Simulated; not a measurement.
The reference is Au in the fcc (Cu type) structure (space group Fm-3m, No. 225; relaxed with 0.1 eV smearing).

```xyz
1
Lattice="0.0000 2.0790 2.0790 2.0790 0.0000 2.0790 2.0790 2.0790 0.0000" Properties=species:S:1:pos:R:3 pbc="T T T"
Au     0.0000     0.0000     0.0000
```

Cartesian axes are those of the cell as printed.

The values are results of PBE, PAW, 420 eV (no spin-orbit coupling), earlier PAW set, not measurements.

Before the change:

```
Item                             Value
-----------------------------  -------
Shortest interatomic distance  2.940 Å
```

Modification: uniaxial strain ε_xx = −0.57 %, all other strain components held at zero, atoms relaxed at fixed cell.

### Question
What does the calculation give for the shortest interatomic distance, stress and energy relative to the base after the change?

### Answer
The shortest interatomic distance drops by 0.008 Å, from 2.940 Å to 2.932 Å; the stress (xx, yy, zz, yz, xz, xy; compression positive) is (0.9, 0.8, 0.8, 0.0, 0.0, 0.0) GPa; the energy hardly moves.

Stability against distortions was not tested.
